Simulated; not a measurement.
A computed series for RbMnF3: element substitutions

The parent structure is RbMnF₃ in the cubic perovskite structure (space group Pm-3m, No. 221; a = 4.2225 Å), run here as a ferromagnet, though the real compound orders antiferromagnetically.

Each row replaces one element on all its sites; cell and atoms are relaxed.

All numbers come from plane-wave PAW DFT at the PBEsol level (unnamed code 420 eV), no spin-orbit coupling.

| variant | band gap | lattice parameter a | largest site moment |
|---|---|---|---|
| base | 1.37 eV | 4.223 Å | 4.16 μB |
| Rb → Sr | zero | … | … |
| F → Br | 0.65 eV | 5.276 Å | 4.38 μB |
| Rb → Li | zero | 4.109 Å | 4.09 μB |

### Question
Some entries are withheld; estimate them.

### Answer

- Rb → Sr, lattice parameter a: 4.281 Å
- Rb → Sr, largest site moment: 3.92 μB

No phonon test of stability was made. As relaxed here, SrMnF3, RbMnBr3 and LiMnF3 are hypothetical phases, not in the database extracts checked. No Hubbard U is applied and the magnetic state is the run's own (SrMnF3 ferromagnetic; RbMnF3 ferromagnetic; RbMnBr3 ferromagnetic; LiMnF3 ferromagnetic); other magnetic orders, which need larger cells, were not tried and can change the gap. In RbMnF3 both band edges have the same spin. Many cubic perovskites are stable only at high temperature; tilts and polar distortions were not tested.
